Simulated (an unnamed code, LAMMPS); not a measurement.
Crystalline Si, 1000 atoms, one frame of classical dynamics at 1400 K, cell scaled from the potential's lattice parameter to the PBE one and held. Cell 27.35 × 27.35 × 27.35 Å, Si1000, 1000 atoms. Prepared with modified Tersoff potential of Kumagai et al. (Si.tersoff.mod) (LAMMPS): 30 ps at 1400 K at fixed volume, last frame. 

Basis: localised support functions (accuracy medium) on a full density matrix. k-points: zone centre alone; occupations: Fermi-Dirac, 0.12 eV; spin polarisation not allowed. No spin-orbit coupling.

Task: What is the computed energy, gap and bonding (unnamed code with PBE, support functions at accuracy medium on the grid of 420 eV)?

Result: 
* **energy of this one frame (with the electrons' smearing term) over the static perfect crystal, per atom**: 0.156 eV/atom
* **electronic character of the cell**: no gap resolved at this smearing
* **coordination (neighbours within 2.732 Å)**: 1.8 % 3-fold, 98.2 % 4-fold
* **Si-Si bonds, mean ± spread**: 2.383 ± 0.106 Å
* **bond angles, mean ± spread**: 109.2° ± 7.0°
* **pressure (static part)**: 0.52 GPa
